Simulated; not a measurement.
Start from CsPbBr3 in the cubic perovskite structure (space group Pm-3m, No. 221; a = 6.0028 Å). Axes: x, y, z lie along the cube axes.

Computed with Kohn–Sham DFT with the PBE functional, run with PAW and 420 eV plane waves, no spin-orbit coupling.

Before the change:

- Band gap = 1.78 eV

Modification: the cell is compressed by 2.40 % along z with no lateral relaxation, atoms relaxed at fixed cell.

### Question
Estimate the effect on the band gap, stress and energy relative to the base.

### Answer
The band gap drops by 0.145 eV (1.78 eV → 1.64 eV); the stress (xx, yy, zz, yz, xz, xy; compression positive) is (0.17, 0.17, 1.18, 0.00, 0.00, 0.00) GPa; the energy goes up by 3.6 meV/atom.

With Pb present, leaving out spin-orbit coupling can change the band edges. The cells carry an imposed strain or load. No phonon test of stability was made. Many cubic perovskites are stable only at high temperature; tilts and polar distortions were not tested. This is not the structure that CsPbBr3 has at room temperature and ambient pressure.
